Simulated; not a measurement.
**Hypothetical rock salt BeS: uniaxial strain ε_xx = −4.65 %**

The parent structure is BeS in the rock salt structure (space group Fm-3m, No. 225; a = 4.590 Å; a hypothetical phase, not in the database extracts checked). Axes: x, y, z lie along the cube axes.

Perturbation: the cell is compressed by 4.65 % along x with no lateral relaxation, atoms relaxed at fixed cell.

All numbers come from plane-wave PAW DFT at the PBEsol level (unnamed code 420 eV), scalar-relativistic without spin-orbit coupling. Settings: 12×12×12 k-points, 0.05 eV Fermi–Dirac smearing.

The volume per atom falls by 0.56 Å³ (12.09 Å³ → 11.53 Å³) and the space group changes from Fm-3m (No. 225) to I4/mmm (No. 139). The shortest interatomic distance drops by 0.107 Å, from 2.295 Å to 2.188 Å and the energy increases by 19 meV/atom. The pressure (mean of the normal stresses, compression positive) grows by 6.484 GPa, from -0.01 GPa to 6.48 GPa and the band gap shrinks by 0.36 eV to 0.59 eV. The gap character is indirect, S₀–Γ (70 % along) → M and the electron mass changes from 1.0 mₑ along k, 0.29 mₑ across (at X) to 0.95 mₑ along k, 0.31 mₑ across (at M). The stress (xx, yy, zz, yz, xz, xy; compression positive) amounts to (11.91, 3.76, 3.76, 0.00, 0.00, 0.00) GPa.

Effective masses come from finite differences of ±0.01 Å⁻¹. Along k means along the line from Γ to the band edge. Stability against distortions was not tested. k-point labels follow each cell's own Brillouin zone.
